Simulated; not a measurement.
# PBE against PBEsol: PbS, S → Se

The reference is PbS in the rock salt structure (space group Fm-3m, No. 225; a = 6.009 Å).

(Cell as relaxed with PBE.)

Levels (PAW, earlier PAW set): PBE (420 eV, spin-orbit coupling left out); PBEsol (420 eV, no spin-orbit coupling).

Each level relaxes its own structure.

```csv
base,PBE,PBEsol
volume per atom,27.12 Å³,25.71 Å³
lattice parameter a,6.009 Å,5.903 Å
band gap,0.50 eV,0.20 eV
```

Modification: Se takes the place of S on all its sites; the structure is relaxed again.

```csv
quantity,PBE,PBEsol
shift of the gap caused by the change,-0.06 eV,[?]
electron mass,"0.15 mₑ along k, 0.12 mₑ across (at L)",[?]
hole mass,"0.19 mₑ along k, 0.12 mₑ across (at L)",[?]
lattice parameter a,6.218 Å,[?]
```

**Question.** Given the PBE results, estimate those of PBEsol.

**Answer.** 
- shift of the gap caused by the change, PBEsol: -0.03 eV
- electron mass, PBEsol: 0.069 mₑ along k, 0.12 mₑ across (at L)
- hole mass, PBEsol: 0.075 mₑ along k, 0.094 mₑ across (at L)
- lattice parameter a, PBEsol: 6.102 Å

PBE's shift of the gap caused by the change lies 0.03 eV below PBEsol's; PBE's lattice parameter a lies 0.116 Å above PBEsol's (1.9 %). Neither level is exact; PBEsol is the comparison here, not a measurement.

With Pb present, leaving out spin-orbit coupling can change the band edges. Masses are band curvatures over ±0.01 Å⁻¹ around the edge. Along k means along the line from Γ to the band edge. Whether these cells are dynamically stable was not tested. PbS and PbSe are narrow-gap semiconductors in reality too, but the size of the gaps here depends on the functional and on leaving out spin-orbit coupling.
